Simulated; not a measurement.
System: antifluorite K2O. Method: PBE0-D3(BJ) (PAW).

Numerical settings: plane-wave cutoff 460 eV, 8×8×8 k mesh, Fermi–Dirac smearing 0.01 eV, scalar-relativistic PAW data made under PBE.

Computed points:

| V (Å³/atom) | E − E_lowest (meV/atom) |
|---|---|
| 19.513 | 6.18 |
| 20.027 | 1.40 |
| 20.410 | 0.00 |
| 21.054 | 1.28 |
| 21.294 | 2.81 |
| 21.567 | 5.16 |

What bulk modulus B0 and pressure derivative B′ does a third-order Birch–Murnaghan fit give?

V0 = 20.540 Å³/atom, B0 = 35.7 GPa, B′ = 4.4 (fit to the energies at full precision).

Measured, for comparison: equilibrium volume per atom 22.26 Å³/atom (temperature not stated, no zero-point or thermal correction; as tabulated in Syrotyuk et al. (2015), arXiv:1510.06546). Computed (rounded) less measured: equilibrium volume per atom -7.7 %.

The computed numbers hold no vibrational or temperature effects.

Computing time: about 18 core-minutes (a rough figure).
